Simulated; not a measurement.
Consider Al in the fcc (Cu type) structure (space group Fm-3m, No. 225; a = 3.994 Å; relaxed with 0.1 eV smearing). Axes: x, y, z lie along the cube axes.

Method: r2SCAN (plane waves to 500 eV, PAW, scalar-relativistic without spin-orbit coupling).

Strains are applied to the cell and any free atomic positions relax; under biaxial strain the out-of-plane vector relaxes too.

One change was made to it. Results:

```tsv
quantity	base	after
volume per atom	15.92 Å³	15.62 Å³
energy relative to the base (free energy F)	0 meV/atom	+5.3 meV/atom
```

Problem. Which change produced these results?
A. isotropic strain +5.94 %
B. tensor shear ε_xy = +2.96 %
C. isotropic strain −1.09 %
D. isotropic strain −1.57 %
E. biaxial strain −1.92 %, plane normal [001], relaxed out of plane

Solution. E, biaxial strain −1.92 %, plane normal [001], relaxed out of plane. For comparison, the volume per atom in the other runs: isotropic strain −1.57 % gives 15.19 Å³; tensor shear ε_xy = +2.96 % gives 15.91 Å³; isotropic strain −1.09 % gives 15.41 Å³; isotropic strain +5.94 % gives 18.93 Å³.

Whether these cells are dynamically stable was not tested.

The program is a code for electronic structure.
